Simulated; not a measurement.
**WS2: element substitutions**

Start from WS₂ in the 2H-MoS2 type structure (space group P6_3/mmc, No. 194; a = 3.115 Å, c = 11.773 Å; layered, stacked along the Cartesian z axis).

Each row replaces one element on all its sites; cell and atoms are relaxed.

Method: DFT with PBEsol-D3(BJ), PAW potentials and a 420 eV plane-wave cutoff, scalar-relativistic without spin-orbit coupling.

| variant | c/a ratio | shortest interatomic distance | density |
|---|---|---|---|
| base | 3.780 | 2.389 Å | 8.33 g/cm³ |
| S → Ru | 4.779 | 2.631 Å | 15.45 g/cm³ |
| S → Mo | 5.287 | 2.719 Å | 13.56 g/cm³ |
| W → P | 3.909 | 2.361 Å | 3.23 g/cm³ |

Stability against distortions was not tested. As relaxed here, Ru2W, Mo2W and PS2 are hypothetical phases, not in the database extracts checked. The final runs are not spin-polarised. Ru2W and Mo2W changed shape or symmetry markedly on relaxing and may have left the parent's structure type. The D3 term's C6 switches between coordination references near this geometry, which can add small steps to energies.
